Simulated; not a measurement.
The starting structures come from a database of crystals and need not be the phases stable at ambient conditions.

# Evanescent states of PtS (P4_2/mmc, not sure to be the ambient phase, 4 atoms a cell, 18.7 Å³ an atom) along the normal of (100)

Method: r2SCAN (plane waves, PAW).

The gap is the functional's own. No spin-orbit coupling. Mid-gap values are interpolated on the energy grid.

Energies count from the valence-band top; κ is the least over a 10×6 mesh across the current.

| E (eV) | κ (1/Å) | where |
|---|---|---|
| 0.03 | 0.034 | off Γ |
| 0.09 | 0.058 | off Γ |
| 0.15 | 0.074 | off Γ |
| 0.21 | [?] | off Γ |
| 0.27 | [?] | off Γ |
| 0.33 | [?] | off Γ |
| 0.39 | [?] | off Γ |
| 0.45 | [?] | off Γ |
| 0.51 | [?] | off Γ |
| 0.57 | [?] | off Γ |
| 0.63 | 0.123 | off Γ |
| 0.69 | 0.125 | off Γ |
| 0.75 | 0.109 | off Γ |

**Question.** Some entries are withheld; supply them.

**Answer.** 
- 0.21, κ (1/Å): 0.085
- 0.27, κ (1/Å): 0.094
- 0.33, κ (1/Å): 0.102
- 0.39, κ (1/Å): 0.108
- 0.45, κ (1/Å): 0.113
- 0.51, κ (1/Å): 0.117
- 0.57, κ (1/Å): 0.120
